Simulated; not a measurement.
A bare Pt wire along [110], 9 atoms a period, relaxed period 2.654 Å, atoms relaxed at each strain.

```csv
strain,energy (meV a period),axial force (nN)
-0.015,+41.7,-3.61
+0.015,+39.7,+3.07
```

Calculation: PBE (plane waves to 420 eV, PAW). Mesh 1×1×22. No spin polarisation, so a magnetic state wasn't tested. Isolated but for its images some 11 Å away. An idealised model, cut from the bulk lattice. Symmetry and one short period hold its shape; lower forms weren't sought. Values not marked SOC lack spin–orbit coupling. Buckling under compression is shut out by symmetry and the short period. Energies are free energies at a Fermi–Dirac width of 0.05 eV, from the unstrained cell.

Largest distance between nuclei across the axis 6.7 Å.

Q: Work out the axial stiffness dF/dε in two ways, and what it means for a modulus.

A: From the forces: (+3.07 − (-3.61))/0.030 = 223 nN. From the energies: (E₊ + E₋)/(ε² c) = 0.0814 eV/(0.015² × 2.654 Å) = 136.3 eV/Å = 218 nN. The two agree to within 3 %. A modulus needs an area, which is a convention at this size: a disc as wide as the nuclei (6.7 Å) gives 633 GPa, one 2.5 Å wider 335 GPa.
